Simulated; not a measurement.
## TaAs: tensor shear ε_xz = +0.89 %

The parent structure is TaAs (space group I4_1md, No. 109; a = 3.4633 Å, c = 11.7326 Å; relaxed with 0.1 eV smearing). Axes: x, y, z lie along a, b, c of the conventional cell.

It is then changed as follows: a pure shear with ε_xz = ε_zx = 0.0089, atoms relaxed at fixed cell.

All numbers come from PBE, PAW, 420 eV (spin-orbit coupling left out). Γ-centred 23×23×23 mesh, Fermi–Dirac width 0.1 eV.

- Volume per atom = 17.59 Å³ (base 17.59 Å³)
- Space group = Cm (No. 8) (base I4_1md (No. 109))
- Shortest interatomic distance = 2.610 Å (base 2.622 Å)
- Energy relative to the base (free energy F) = +1.6 meV/atom
- Pressure (mean of the normal stresses, compression positive) = 0.0 GPa (base 0.0 GPa)
- Band gap = zero (base zero)
- Largest internal atomic displacement = 0.020 Å
- Stress (xx, yy, zz, yz, xz, xy; compression positive) = (0.0, 0.0, 0.0, 0.0, -1.7, 0.0) GPa

Cost of the whole job for the changed cell (relaxation, final SCF and bands): about 50 core-minutes (a rough figure).

With Ta present, leaving out spin-orbit coupling can change the band edges. The cells carry an imposed strain or load. Stability against distortions was not tested. All final runs are without spin polarisation. The zero or small gap of TaAs can change with the level of theory.
